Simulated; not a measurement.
Bond-angle distributions (per cent of the angles at each element, bins of 10°) of a relaxed model of amorphous silicon (Si64) at 2.29 g/cm³. The numbers are results of PBE, scalar-relativistic without spin-orbit coupling (plane waves to 420 eV, PAW), not measurements.

Preparation: random packing, a CHGNet melt and quench, and a DFT relaxation. The hot cell started wider than the set density and was brought back towards it in steps. It is the lowest in DFT energy of 2 quenches. It is a model cell: composition and starting density were chosen by hand, and all elements were melted together. No dispersion term was used. A short ab initio anneal came between quench and relaxation. Its density started from a set value of 2.21 and ended at 2.29 g/cm³. Cooling (nominally 120 K/ps over its main leg) ran many orders faster than in experiment, which tends to leave more defects and strain. Values belong to this one cell and scatter from quench to quench. Volume and shape were free in the relaxation. On a 2×2×2 Γ-centred mesh force components of up to 0.26 eV/Å stay, since the relaxation ran on one k-point at (1/4, 1/4, 1/4).

Cut-offs for bonds: Si-Si 2.74 Å.

```tsv
angle (°)	at Si
50-60	4
60-70	3
70-80	2
80-90	7
90-100	15
100-110	27
110-120	23
120-130	12
130-140	5
140-150	2
150-160	1
160-170	0
170-180	0
```

They go with these counts of neighbours within the cut-offs, cation contacts included: Si mean 4.2, most often 4.
